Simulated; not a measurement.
Consider this model of molten Ge18Sb18Te45. The frame is taken from the liquid, at a set temperature of 1100 K (mean kinetic temperature of the stretch 1090 K), run with the CHGNet potential and a short-range wall. The volume is set by the preparation, not predicted. It is a model cell: composition and starting density were chosen by hand, and all elements were melted together. Levels lie close to the Fermi energy in this frame, and no moments were tried. The stretch lasted under a few ps.

```
CELL_PARAMETERS angstrom
     13.79206     0.00000     0.00000
      0.00000    13.79206     0.00000
      0.00000     0.00000    13.79206
ATOMIC_POSITIONS crystal
  Ge 0.75929 0.83608 0.20179
  Ge 0.13240 0.47079 0.74976
  Ge 0.03200 0.70479 0.21396
  Ge 0.23443 0.68886 0.20817
  Ge 0.53221 0.11723 0.38384
  Ge 0.15136 0.31655 0.01393
  Ge 0.35078 0.84758 0.98546
  Ge 0.77416 0.41201 0.25762
  Ge 0.28856 0.17866 0.12057
  Ge 0.31802 0.39391 0.60377
  Ge 0.08655 0.58110 0.61648
  Ge 0.50383 0.09660 0.15133
  Ge 0.46565 0.49112 0.19425
  Ge 0.94525 0.24890 0.96098
  Ge 0.59041 0.85643 0.33949
  Ge 0.36780 0.50856 0.43608
  Ge 0.53106 0.55612 0.34751
  Ge 0.68281 0.27007 0.55578
  Sb 0.90931 0.05613 0.88514
  Sb 0.56100 0.67174 0.17917
  Sb 0.22008 0.92075 0.12859
  Sb 0.05124 0.82560 0.55693
  Sb 0.70882 0.62008 0.69862
  Sb 0.82039 0.15989 0.55969
  Sb 0.72501 0.84469 0.80755
  Sb 0.75879 0.21814 0.83314
  Sb 0.91875 0.25078 0.16770
  Sb 0.33679 0.96319 0.28421
  Sb 0.87473 0.93226 0.43849
  Sb 0.23943 0.99627 0.55995
  Sb 0.37605 0.42406 0.94626
  Sb 0.31975 0.59963 0.74519
  Sb 0.57581 0.03744 0.66555
  Sb 0.35914 0.13258 0.72380
  Sb 0.93297 0.48329 0.50175
  Sb 0.81524 0.57265 0.92859
  Te 0.28617 0.74845 0.59046
  Te 0.14076 0.06930 0.27015
  Te 0.42846 0.96776 0.49979
  Te 0.22717 0.69238 0.01904
  Te 0.49852 0.58505 0.64353
  Te 0.59652 0.28956 0.28547
  Te 0.05468 0.01399 0.68972
  Te 0.58294 0.14746 0.91611
  Te 0.27547 0.49452 0.18255
  Te 0.38970 0.75535 0.29793
  Te 0.24053 0.29415 0.82213
  Te 0.14783 0.30794 0.21782
  Te 0.48896 0.26158 0.64465
  Te 0.00772 0.56708 0.99098
  Te 0.78651 0.42083 0.69636
  Te 0.52736 0.88736 0.78644
  Te 0.74773 0.92469 0.61838
  Te 0.73669 0.14595 0.11624
  Te 0.66380 0.38927 0.85978
  Te 0.93072 0.87199 0.96273
  Te 0.94055 0.31269 0.34921
  Te 0.88003 0.63035 0.15227
  Te 0.37791 0.08696 0.96601
  Te 0.23032 0.21813 0.51822
  Te 0.56910 0.91060 0.10342
  Te 0.39299 0.33121 0.39554
  Te 0.68683 0.02528 0.36257
  Te 0.92976 0.93327 0.22922
  Te 0.87445 0.73655 0.71388
  Te 0.69396 0.71661 0.01667
  Te 0.02781 0.33215 0.61148
  Te 0.72572 0.71321 0.36810
  Te 0.46168 0.31089 0.09254
  Te 0.60189 0.75249 0.50716
  Te 0.14292 0.52469 0.44025
  Te 0.99893 0.10973 0.45158
  Te 0.11014 0.70191 0.78425
  Te 0.65104 0.43173 0.43549
  Te 0.70214 0.46321 0.09849
  Te 0.19234 0.85759 0.40069
  Te 0.96151 0.40722 0.84408
  Te 0.30565 0.93328 0.81431
  Te 0.10865 0.10339 0.95049
  Te 0.95687 0.66378 0.41951
  Te 0.47562 0.60325 0.99231
```

Computed with PBE, scalar-relativistic without spin-orbit coupling, PAW (unnamed code default set, large-core Te) (plane waves to 420 eV). Sampling: the zone centre alone; Fermi-Dirac width 0.1 eV; no spin polarisation. One k-point is coarse where levels lie close to the Fermi energy, as here: forces can move by some tenths of an eV/Å on a denser mesh.

Question: What static pressure (without the ions' kinetic part) does the frame have on this sampling and cutoff?

Answer: 18.3 kbar

Question: Which atoms bear the largest forces, and how large is the r.m.s. force component?

Answer: Te68 (2.31 eV/Å along [0.81, -0.30, -0.50]), Te70 (2.18 eV/Å along [-0.51, 0.00, 0.86]), Ge18 (2.11 eV/Å along [-0.72, 0.68, 0.14]), Te80 (2.04 eV/Å along [0.16, 0.82, -0.55]), Ge3 (1.95 eV/Å along [0.42, 0.68, 0.61]), Sb24 (1.93 eV/Å along [0.77, -0.53, 0.35]), Sb27 (1.89 eV/Å along [-0.39, -0.35, -0.85]), Te39 (1.65 eV/Å along [1.00, -0.01, 0.09]). The r.m.s. component is 0.62 eV/Å.
